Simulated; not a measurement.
# Worked example: self-consistent single point of CoPd3 (P4mm, 4 atoms in the cell) in the unnamed code

Computed with PBEsol, default PAW files made with PBE (plane waves; the unnamed code).

Input:

Unnamed-code input:
```yaml
# CoPd3
crystal:
  lattice:
    - [3.838819, 0.000000, 0.000000]
    - [0.000000, 3.838819, 0.000000]
    - [0.000000, 0.000000, 3.838819]
  atoms:
    - { symbol: Co, position: [0.000000, 0.000000, 0.013025], spin: 3.0 }
    - { symbol: Pd, position: [0.000000, 0.500000, 0.500000], spin: 1.0 }
    - { symbol: Pd, position: [0.500000, 0.000000, 0.500000], spin: 1.0 }
    - { symbol: Pd, position: [0.500000, 0.500000, 0.000000], spin: 1.0 }
basis:
  ecutwfc: 30.9 Ry
kpoints:
  mp_grid: { grid: [5, 5, 5] }
hamiltonian:
  xc: pbesol
  pseudopotentials: { kind: paw }
magnetization:
  spin_polarized: true
scf:
  occupations: { method: fermi_dirac, width: 0.0073 Ry }
output:
  forces: true
  eigenvalues: true
  stress: true
```

Output, abridged:

```
WARN dft: RAYON_NUM_THREADS=1 ignored (pool sized by the plan → 1); use --threads N
Pseudopotentials: kind: paw
Pseudopotential: Co, paw, valence charge 17
Pseudopotential: Pd, paw, valence charge 18
Crystal: 4 atoms, lattice volume = 56.571 Å³
Basis set: ecut = 420.4159175005146 eV, 1141 PW (Γ), exchange–correlation on 54×54×54 points (8 copies of the dense FFT grid, shifted against one another)
Bands: 47, of which v1, the nominal top of the filled ones, is band 36 counted from 1 (35 counted from 0)
Symmetry: 8 space group operations
Space group: P4mm (ITA 99), of the structure as read, at distance tolerance 3.8e-5 Å
Magnetic group: BNS 99.163 (UNI 823), of the structure as read, at distance tolerance 3.8e-5 Å
k-points: 18 of 125 (time reversal used)
PAW frozen core: Co, regenerated for the run's functional, and the local potential with it
PAW frozen core: Pd, regenerated for the run's functional, and the local potential with it
Initial density: superposition of atomic densities (chi_scale 0.1, normalization cell)
Starting moments: Σ|m| = 6 μB on 4 of 4 sites
Initial wavefunctions: pseudopotential atomic-orbital guess
Eigensolver: davidson
Functional: x = pbesol(κ = 0.804, μ = 0.12345679012345678), c = pbesol(β = 0.046)
SCF iter   1: F=—  HF=-25816.968221 eV  |F-HF|=—  |Δ(HF+E_count)|=         —  Δρ=1.59e-1 (↑1.31e-1 ↓1.59e-1)  dr2=4.00e1  dr2_m=4.11e0  M=3.181 μB ∫|m|=3.266 μB  β_m=0.30  ethr=3.10e-3  ⟨swp⟩=6.4  Hψ=6411  notcnv=0  defer=13
Mixer restart at iter 1: flushing history
all-band conjugate gradients solve this SCF's bands
preconditioner: auto → Kerker (q_TF=auto, 2.834 Å⁻¹)
spin=Collinear: Kerker preconditioning applied to the charge; magnetization (m = ρ↑ − ρ↓) channel mixes plain (no charge-response kernel on spin).
SCF iter   2: F=—  HF=-25814.250272 eV  |F-HF|=—  |Δ(HF+E_count)|=    2.72e0  Δρ=7.46e-2 (↑7.46e-2 ↓6.08e-2)  dr2=9.07e0  dr2_m=9.59e-1  M=3.462 μB ∫|m|=3.572 μB  β_m=0.41  ethr=3.10e-3  ⟨swp⟩=3.1  Hψ=3439  notcnv=0  defer=92
SCF iter   3: F=—  HF=-25812.819198 eV  |F-HF|=—  |Δ(HF+E_count)|=    1.43e0  Δρ=2.62e-2 (↑2.18e-2 ↓2.62e-2)  dr2=9.58e-1  dr2_m=1.35e-1  M=3.225 μB ∫|m|=3.427 μB  β_m=0.45  ethr=3.10e-3  ⟨swp⟩=2.3  Hψ=2925  notcnv=0  defer=103
SCF iter   4: F=—  HF=-25812.735040 eV  |F-HF|=—  |Δ(HF+E_count)|=   8.42e-2  Δρ=2.03e-2 (↑1.11e-2 ↓2.03e-2)  dr2=1.59e-1  dr2_m=6.02e-2  M=3.170 μB ∫|m|=3.396 μB  β_m=0.67  ethr=1.35e-3  ⟨swp⟩=2.0  Hψ=2181  notcnv=0  defer=104
SCF iter   5: F=—  HF=-25812.760373 eV  |F-HF|=—  |Δ(HF+E_count)|=         —  Δρ=1.58e-2 (↑2.95e-3 ↓1.58e-2)  dr2=9.88e-2  dr2_m=3.41e-2  M=3.037 μB ∫|m|=3.264 μB  β_m=0.67  ethr=2.24e-4  ⟨swp⟩=2.0  Hψ=3368  notcnv=0  defer=104
Mixer restart at iter 5: flushing history
SCF iter   6: F=—  HF=-25812.787971 eV  |F-HF|=—  |Δ(HF+E_count)|=   2.76e-2  Δρ=6.57e-3 (↑6.57e-3 ↓2.60e-3)  dr2=9.90e-3  dr2_m=5.27e-3  M=3.012 μB ∫|m|=3.234 μB  β_m=0.66  ethr=1.39e-4  ⟨swp⟩=2.0  Hψ=3312  notcnv=0  defer=104
SCF iter   7: F=—  HF=-25812.778294 eV  |F-HF|=—  |Δ(HF+E_count)|=   9.68e-3  Δρ=7.22e-3 (↑1.04e-3 ↓7.22e-3)  dr2=3.32e-2  dr2_m=5.25e-3  M=3.043 μB ∫|m|=3.262 μB  β_m=0.66  ethr=1.39e-5  ⟨swp⟩=2.1  Hψ=3511  notcnv=0  defer=98
SCF iter   8: F=—  HF=-25812.775241 eV  |F-HF|=—  |Δ(HF+E_count)|=   3.05e-3  Δρ=2.41e-3 (↑6.98e-4 ↓2.41e-3)  dr2=1.79e-3  dr2_m=6.17e-4  M=3.021 μB ∫|m|=3.237 μB  β_m=0.83  ethr=1.39e-5  ⟨swp⟩=2.0  Hψ=3280  notcnv=0  defer=98
SCF iter   9: F=—  HF=-25812.776843 eV  |F-HF|=—  |Δ(HF+E_count)|=   1.60e-3  Δρ=1.25e-3 (↑3.29e-4 ↓1.25e-3)  dr2=7.33e-4  dr2_m=1.30e-4  M=3.013 μB ∫|m|=3.229 μB  β_m=0.92  ethr=2.52e-6  ⟨swp⟩=2.1  Hψ=3060  notcnv=0  defer=98
SCF iter  10: F=—  HF=-25812.776963 eV  |F-HF|=—  |Δ(HF+E_count)|=   1.19e-4  Δρ=2.86e-4 (↑1.34e-4 ↓2.86e-4)  dr2=7.38e-5  dr2_m=5.04e-6  M=3.012 μB ∫|m|=3.228 μB  β_m=0.90  ethr=1.03e-6  ⟨swp⟩=2.0  Hψ=2870  notcnv=0  defer=98
SCF iter  11: F=—  HF=-25812.776954 eV  |F-HF|=—  |Δ(HF+E_count)|=   8.78e-6  Δρ=7.57e-5 (↑2.39e-5 ↓7.57e-5)  dr2=3.06e-6  dr2_m=8.67e-7  M=3.013 μB ∫|m|=3.229 μB  β_m=0.95  ethr=1.04e-7  ⟨swp⟩=1.9  Hψ=1909  notcnv=0  defer=98
SCF iter  12: F=—  HF=-25812.776955 eV  |F-HF|=—  |Δ(HF+E_count)|=   7.63e-7  Δρ=3.85e-5 (↑9.96e-6 ↓3.85e-5)  dr2=9.10e-7  dr2_m=1.26e-7  M=3.013 μB ∫|m|=3.229 μB  β_m=0.98  ethr=4.31e-9  ⟨swp⟩=2.2  Hψ=2290  notcnv=0  defer=98
SCF iter  13: F=—  HF=-25812.776955 eV  |F-HF|=—  |Δ(HF+E_count)|=   3.14e-8  Δρ=1.46e-5 (↑2.31e-6 ↓1.46e-5)  dr2=1.37e-7  dr2_m=2.50e-8  M=3.013 μB ∫|m|=3.229 μB  β_m=0.99  ethr=1.28e-9  ⟨swp⟩=1.9  Hψ=1946  notcnv=0  defer=98
SCF iter  14: F=—  HF=-25812.776955 eV  |F-HF|=—  |Δ(HF+E_count)|=   3.27e-9  Δρ=4.12e-6 (↑9.92e-7 ↓4.12e-6)  dr2=1.26e-8  dr2_m=1.35e-9  M=3.013 μB ∫|m|=3.229 μB  β_m=0.99  ethr=1.92e-10  ⟨swp⟩=1.3  Hψ=1706  notcnv=0  defer=98
SCF iter  15: F=-25812.776955 eV  HF=-25812.776955 eV  |F-HF|=8.36e-9  |Δ(HF+E_count)|=  3.71e-10  Δρ=3.68e-6 (↑5.98e-7 ↓3.68e-6)  dr2=9.53e-9  dr2_m=1.57e-9  M=3.013 μB ∫|m|=3.229 μB  ethr=1.77e-11  ⟨swp⟩=8.2  Hψ=6040  notcnv=0
SCF 1 converged in 15 iterations: F = -25812.776955 eV  dr2 = 9.53e-9
SCF converged after 15 iterations
Magnetization: 3.0130 μB (37.0065 up, 33.9935 down)
Absolute magnetization: 3.2287 μB (∫|ρ↑−ρ↓|, with the PAW one-centre terms)
Spin contamination: 0.0867 ħ² per cell (⟨S²⟩ above its minimum at these occupations)
Per-site moments (μB) at R_I (Å): [(2.104197255781736, 1.1052246372515953), (0.3348111643302709, 1.1052246372515953), (0.3348111643302711, 1.1052246372515953), (0.33335436379263994, 1.1197126654922016)]
Free energy (F): -25812.776955 eV
Harris-Foulkes:  -25812.776955 eV  (|F-HF|=8.36e-9)
Internal energy: -25812.575025 eV  (E = F + TS)
E sigma→0 (E₀):  -25812.675990 eV
Entropy (-TS):   -0.201930 eV (-50.482 meV/atom)
Fermi energy:    19.088045 eV
--- Per-component energies (eV) ---
  E_band       = -700.042970
  E_kinetic    = 1988.304563
  E_local      = -8272.850894  (includes V_loc(G=0)·N_el)
  E_nonlocal   = 1116.344878
  E_hartree    = 3390.151650
  E_xc         = -659.081289
  E_vxc        = -835.734939  (∫ρ·V_xc dr)
  E_paw        = -12537.640032  (= ΣΔE_a)
  E_vpaw       = -1476.408018  (= ΣTr[D̂ρ^β])
  E_aug_tail   = 0.000622  (compensation charges beyond the density's cutoff)
  E_ewald      = -10838.900514
  E_core_change = 1.095992  (= ΣΔE_core)
  E_smearing   = -0.201930  (= −TS)
  E_closure    = -0.000000  (closes the sum)
  Σ components = -25812.776955   (vs F -25812.776955, Δ=0.00e0)
--- Forces (eV/Å), atoms counted from 1 ---
  atom   1  Co     0.00000000     0.00000000    -0.23233068
  atom   2  Pd    -0.00000000     0.00000000     0.10068365
  atom   3  Pd     0.00000000     0.00000000     0.10068365
  atom   4  Pd     0.00000000     0.00000000     0.03095843
  max |Σ_I F_I| component: 4.96e-6 eV/Å
--- Stress (GPa, compression-positive) ---
       -5.339126       0.000000       0.000000
        0.000000      -5.339126       0.000000
        0.000000       0.000000      -5.303889
  P = ⅓ Tr σ = -5.3274 GPa (-53.274 kbar)
  The stress holds the Pulay correction. Without it, at fixed plane waves, as pw.x and ABINIT print it: P = -5.3964 GPa
--- Band table (eV; the first three rows and the last of 36) ---
  k-point 0 ↑: bands = ["-76.9749", "-65.3848", "-65.3199", "-65.3180", "-40.3707", "-40.3707", "-40.3694", "-31.2580", "-31.2580", "-31.2574", "-31.0686", "-31.0678", "-31.0678", "-30.9368", "-30.9368", "-30.9358", "11.2966", "13.0781", "13.7025", [...]
  k-point 1 ↑: bands = ["-76.9748", "-65.3794", "-65.3234", "-65.3199", "-40.3706", "-40.3706", "-40.3695", "-31.2414", "-31.2414", "-31.2291", "-31.0725", "-31.0725", "-31.0699", "-30.9679", "-30.9492", "-30.9492", "11.7738", "13.3666", "13.8553", [...]
  k-point 2 ↑: bands = ["-76.9748", "-65.3671", "-65.3357", "-65.3198", "-40.3705", "-40.3705", "-40.3695", "-31.2076", "-31.2076", "-31.1547", "-31.0864", "-31.0864", "-31.0719", "-31.0483", "-30.9701", "-30.9701", "12.9989", "13.8573", "14.1060", [...]
  k-point 17 ↓: bands = ["-74.5506", "-65.0623", "-65.0565", "-65.0550", "-38.0005", "-38.0004", "-37.9999", "-31.0569", "-30.9287", "-30.9266", "-30.9258", "-30.6934", "-30.6922", "-30.6756", "-30.6663", "-30.6653", "13.4854", "13.9282", "14.2002", [...]
```

The run converged in 15 iterations.

The starting cell comes from a database of computed structures (which also holds hypothetical and non-ambient phases and stackings), without a prior relaxation at this level. Its lattice was rescaled by up to half a per cent. One atom was moved a little off its site on purpose. The magnetic order is the one reached from the typed start; others were not searched systematically. With a pressure of about -5 GPa the cell is away from its equilibrium volume at this level. The unnamed code's pressure includes its estimate of the finite-basis (Pulay) stress.
